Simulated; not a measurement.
Start of a relaxation of PtS2 on CaF2-ML (PtS2 octahedral (1T); CaF2-ML a predicted or substrate-bound sheet, here free; layers strained to one cell):

```
CELL_PARAMETERS angstrom
      3.59184     0.00000     0.00000
     -1.79592     3.11062     0.00000
      0.00000     0.00000    25.46000
ATOMIC_POSITIONS crystal
  F  0.66667 0.33333 0.35350
  Ca 0.00000 0.00000 0.39081
  F  0.33333 0.66667 0.42812
  S  0.00000 0.00000 0.54988
  Pt 0.66667 0.33333 0.59819
  S  0.33333 0.66667 0.64650
```

Computed with PBE+D3(BJ) (plane waves to 420 eV, PAW). Spin–orbit coupling is left out. Its k-point mesh 9×9×1, Fermi–Dirac width 0.01 eV. A dipole correction is on.

Held fixed: the whole cell; free forces relaxed under 0.012 eV/Å.

Q: What does it relax into, and how much energy is released?

A: The energy falls by 0.067 eV, and the end has space group P3m1, which the start had and the run cannot lower; the largest move of an atom within the cell is 0.378 Å (S6).

```
CELL_PARAMETERS angstrom
      3.59184     0.00000     0.00000
     -1.79592     3.11062     0.00000
      0.00000     0.00000    25.46000
ATOMIC_POSITIONS crystal
  F  0.66667 0.33333 0.36735
  Ca 0.00000 0.00000 0.40509
  F  0.33333 0.66667 0.44219
  S  0.00000 0.00000 0.53686
  Pt 0.66667 0.33333 0.58388
  S  0.33333 0.66667 0.63164
```
